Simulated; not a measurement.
Start from HfC in the rock salt structure (space group Fm-3m, No. 225; relaxed with 0.1 eV smearing).

```yaml
crystal:
  lattice:
    - [0.00000, 2.32565, 2.32565]
    - [2.32565, 0.00000, 2.32565]
    - [2.32565, 2.32565, 0.00000]
  atoms:
    - { symbol: Hf, position: [0.00000, 0.00000, 0.00000] }
    - { symbol: C, position: [0.50000, 0.50000, 0.50000] }
```

Cartesian axes are those of the cell as printed.

The values are results of Kohn–Sham DFT with the PBE functional, run with PAW and 420 eV plane waves, no SOC, not measurements.

Strains are applied to the cell and any free atomic positions relax; under biaxial strain the out-of-plane vector relaxes too.

One change was made to it. Results:

| quantity | base | after |
|---|---|---|
| band gap | zero | zero |
| energy relative to the base (free energy F) | 0 meV/atom | +27 meV/atom |
| shortest interatomic distance | 2.326 Å | 2.297 Å |

What was done to the base?
A) biaxial strain −2.50 %, plane normal [111], relaxed out of plane
B) biaxial strain −0.83 %, plane normal [111], relaxed out of plane
C) biaxial strain +1.67 %, plane normal [111], relaxed out of plane
D) biaxial strain +1.25 %, plane normal [111], relaxed out of plane
E) biaxial strain +2.50 %, plane normal [111], relaxed out of plane

A, biaxial strain −2.50 %, plane normal [111], relaxed out of plane. For comparison, the energy relative to the base in the other runs: biaxial strain +1.25 %, plane normal [111], relaxed out of plane gives +6.2 meV/atom; biaxial strain −0.83 %, plane normal [111], relaxed out of plane gives +2.9 meV/atom; biaxial strain +1.67 %, plane normal [111], relaxed out of plane gives +11 meV/atom; biaxial strain +2.50 %, plane normal [111], relaxed out of plane gives +24 meV/atom.

Stability against distortions was not tested. The final runs are not spin-polarised.
